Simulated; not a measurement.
CH4 on the (0001) surface of 4H silicon carbide (H on every top atom; a constructed slab, bottom: 1 H on 1 bottom sites), one in a cell of 33 Å², energies for each. Energies are against CH4(g), without zero-point or thermal terms; each row is named by its start.

Host crystal: 4H silicon carbide, with a band gap (PBE, scalar-relativistic without spin-orbit coupling).

All values below come from PBE with D3(BJ) dispersion (plane waves to 420 eV, PAW).

Slab: 45 atoms, 10.8 Å thick at the start with caps and adatoms under the adsorbate (thin: gaps and levels are the slab's own); k 4x4x1, smearing 0.01 eV, dipole-corrected; 20 atoms held, the rest relaxed; each run with such symmetry as its start has; no spin, no spin-orbit, no U.

A negative adsorption energy means that the adsorbate is more stable on the surface than in its reference. Heights count from the host atoms within 0.3 Å of the top one.

| starting site | E_ads (eV) | height (Å) | nearest host atom (Å) | bonded to | change of the vacuum step (eV) | lateral drift (Å) |
|---|---|---|---|---|---|---|
| top H | -0.11 | 2.81 | H 2.81 | none within bonding distance | -0.05 | 0.0 |
| hollow H-H-H over C at depth 2.1 Å | -0.12 | 2.66 | H 3.21 | none within bonding distance | -0.05 | 0.0 |
| hollow H-H-H over C at depth 7.2 Å | -0.12 | 2.66 | H 3.21 | none within bonding distance | -0.05 | 0.0 |
| bridge H-H (span 3.1 Å) | -0.12 | 2.66 | H 2.99 | none within bonding distance | -0.04 | 0.2 |
